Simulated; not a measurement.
A bare Au wire along [111], 19 atoms a period, relaxed period 6.910 Å, atoms relaxed at each strain.

```json
[
 {"strain": "-0.015", "energy (meV a period)": "+16.4", "axial force (nN)": "-0.55"},
 {"strain": "+0.015", "energy (meV a period)": "+24.0", "axial force (nN)": "+0.70"}
]
```

The numbers are results of PBE (plane waves to 420 eV, PAW), not measurements. Mesh 1×1×10. No spin polarisation. One-dimensional cell, images about 11 Å apart. An idealised model, cut from the bulk lattice. Symmetry and one short period hold its shape; lower forms weren't sought. Values not marked SOC lack spin–orbit coupling. Buckling under compression is shut out by symmetry and the short period. Energies are free energies at a Fermi–Dirac width of 0.05 eV, from the unstrained cell.

Largest distance between nuclei across the axis 6.5 Å.

### Question
Work out the axial stiffness dF/dε in two ways, and what it means for a modulus.

### Answer
From the forces: (+0.70 − (-0.55))/0.030 = 41.7 nN. From the energies: (E₊ + E₋)/(ε² c) = 0.0404 eV/(0.015² × 6.910 Å) = 25.98 eV/Å = 41.6 nN. The two agree to within 1 %. A modulus needs an area, which is a convention at this size: a disc as wide as the nuclei (6.5 Å) gives 126 GPa, one 2.5 Å wider 66 GPa.
